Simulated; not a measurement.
For perovskite-rhombo BaTiO₃ (model structure), PBEsol (PAW) gives:

| Item | Result |
|---|---|
| lattice parameter a | 5.635 Å |
| c axis length | 6.926 Å |

Problem. What does r²SCAN (plane waves, PAW) give for the same quantities?

Solution. 
- lattice constant a: 5.680 Å (grows by 0.8 %)
- lattice parameter c: 6.997 Å (goes up by 1.0 %)

Changes are worked out from the printed values.

Unless a cell is named, each level is at its own relaxed cell (PBEsol 12.70, r²SCAN 13.03 Å³/atom).

The program's density-functional and Hartree–Fock values are scalar-relativistic unless marked +SOC, with PAW data made under PBE.

A model structure was made by putting elements into a prototype or built by hand; it is no filed structure, need not be a known phase, and can be a saddle point held by its symmetry.
